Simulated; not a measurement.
ZnSiP2: response to strain

Base system: ZnSiP2 in the chalcopyrite structure (space group I-42d, No. 122; a = 5.419 Å, c = 10.540 Å). Axes: x, y, z lie along a, b, c of the conventional cell.

Strains are applied to the cell and any free atomic positions relax; under biaxial strain the out-of-plane vector relaxes too.

The values are results of PBE, PAW, 420 eV (scalar-relativistic without spin-orbit coupling), not measurements.

Notes on the quantities. energy relative to the base: free energy F.

| case | band gap | energy relative to the base | out-of-plane strain | width of the top valence band | smallest direct gap |
|---|---|---|---|---|---|
| base | 1.36 eV | 0 meV/atom | – | 1.19 eV | 1.36 eV |
| biaxial strain −3.00 %, plane normal [001], relaxed out of plane | 1.28 eV | +16 meV/atom | +2.69 % | 1.17 eV | 1.56 eV |
| biaxial strain −2.25 %, plane normal [001], relaxed out of plane | 1.35 eV | +8.7 meV/atom | +2.03 % | 1.15 eV | 1.54 eV |
| biaxial strain −1.50 %, plane normal [001], relaxed out of plane | 1.42 eV | +3.8 meV/atom | +1.36 % | 1.12 eV | 1.52 eV |
| biaxial strain −0.75 %, plane normal [001], relaxed out of plane | 1.42 eV | +0.9 meV/atom | +0.69 % | 1.15 eV | 1.44 eV |

Semilocal Kohn–Sham gaps tend to fall short of experiment. Stability against distortions was not tested.
